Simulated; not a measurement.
# Effect of S on a Ta site (antisite) on TaS2

Consider a 12-atom supercell of TaS₂ in the CdI2 type structure (space group P-3m1, No. 164; a = 3.329 Å, c = 5.786 Å; layered, stacked along the Cartesian z axis) at its relaxed geometry.

The change: a neutral S on a Ta site (antisite), atoms relaxed at fixed cell, starting from a slightly rattled geometry.

All numbers come from PBE-D3(BJ) (PAW, no spin-orbit coupling), earlier PAW set. Γ-centred 7×7×7 mesh, Fermi–Dirac width 0.05 eV.

```tsv
quantity	base	changed	shift
pressure	0.0 GPa	2.6 GPa	+2.6 GPa
largest displacement of a host atom from its site in the perfect cell	–	0.22 Å	–
shift of the substituted atom off its lattice site	–	0.98 Å	–
```

Cost of the whole job for the changed cell (relaxation, final SCF and bands): about 40 core-minutes (a rough figure).

In so small a cell the defect repeats every few ångströms: this is an ordered compound, not a dilute defect. All final runs are without spin polarisation. An odd electron count without spin: TaS3 and TaS2. The defect cell is not spin-polarised.
